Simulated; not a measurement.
A computed series for Ag2O: alloy series

The reference is Ag2O (space group Pn-3m, No. 224; a = 4.707 Å).

The other end (x = 1) is Cd$_{2}$O (space group Pn-3m, No. 224; a hypothetical phase, not in the database extracts checked): 20.67 Å³/atom, gap zero; this end may not be an ambient phase.

Cd replaces a fraction x of Ag; each row is one arrangement (x, atoms in the cell, starting space group or random), fully relaxed.

Calculations: PBEsol (plane waves to 420 eV, PAW, spin-orbit coupling left out).

Notes on the quantities. mixing energy: to 0.01 eV only: unlike meshes or grids; against an end that may be hypothetical; deviation of the volume from the linear: Vegard-type) interpolation.

```json
[
 {"change": "base", "mixing energy": "–", "density": "7.38 g/cm³", "deviation of the volume from the linear": "–", "shortest interatomic distance": "2.038 Å"},
 {"change": "x(Cd) = 0.25, 12 atoms, Pccm", "mixing energy": "-0.01 eV/atom", "density": "7.13 g/cm³", "deviation of the volume from the linear": "-0.2 %", "shortest interatomic distance": "2.058 Å"},
 {"change": "x(Cd) = 0.25, 12 atoms, Ibam", "mixing energy": "-0.01 eV/atom", "density": "7.11 g/cm³", "deviation of the volume from the linear": "+0.1 %", "shortest interatomic distance": "2.062 Å"},
 {"change": "x(Cd) = 0.375, 12 atoms, C2/m", "mixing energy": "-0.01 eV/atom", "density": "7.23 g/cm³", "deviation of the volume from the linear": "-3.3 %", "shortest interatomic distance": "2.059 Å"},
 {"change": "x(Cd) = 0.75, 12 atoms, Cmme", "mixing energy": "-0.04 eV/atom", "density": "6.96 g/cm³", "deviation of the volume from the linear": "-4.4 %", "shortest interatomic distance": "2.035 Å"}
]
```

These are small ordered cells, not random alloys; other orderings at the same x differ. Stability against distortions was not tested. No Hubbard U is applied, and correlation can decide whether such a compound is a metal. The final runs are not spin-polarised. An odd electron count without spin: Cd3Ag5O4. Under x(Cd) = 0.25, 12 atoms, Pccm the cell changed shape so far that it is another structure. The zero or small gap of Ag2O, CdAg3O2 and Cd3AgO2 can change with the level of theory.

The program is an electronic-structure code.
